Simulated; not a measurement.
Band offsets of InP less GaP at a (001) junction, both in the zinc blende type on the lattice of GaP strained by +1 %, plain interfaces, from a 6/6 superlattice relaxed at PBE. Every level ran on that geometry; hybrids on coarser meshes.

Levels used, each named beside its values: PBE (plane waves to 420 eV, PAW); r2SCAN (plane waves to 500 eV, PAW); HSE06 (plane waves to 420 eV, PAW); HSE06 with spin-orbit coupling (plane waves to 420 eV, PAW). Geometries and values that name no level are of the first. Values not marked SOC have no spin–orbit coupling; PBE gaps are too small against experiment. Its k-point mesh 6×6×1, Fermi–Dirac width 0.01 eV. HSE06 ran on meshes of its own (5×5×4, 5×5×3, 4×4×1, 4×4×3); its edges and gaps are taken over the mesh and over extra points off it, mostly where PBE has its edges.

```csv
level,valence offset (eV),conduction offset (eV),alignment
PBE,+0.31,-0.64,type I
r2SCAN,+0.30,-0.52,type I
"HSE06 edges, PBE line-up",?,?,?
HSE06,?,?,–
HSE06+SOC,?,?,?
```

### Question
Fill in the missing entries.

### Answer

- HSE06 edges, PBE line-up, valence offset (eV): +0.33
- HSE06 edges, PBE line-up, conduction offset (eV): -0.64
- HSE06 edges, PBE line-up, alignment: type I
- HSE06, valence offset (eV): +0.33
- HSE06, conduction offset (eV): -0.64
- HSE06+SOC, valence offset (eV): +0.34
- HSE06+SOC, conduction offset (eV): -0.65
- HSE06+SOC, alignment: type I

Against the last row, PBE's valence offset differs by -0.03 eV and its conduction offset by +0.01 eV (PBE less that row).
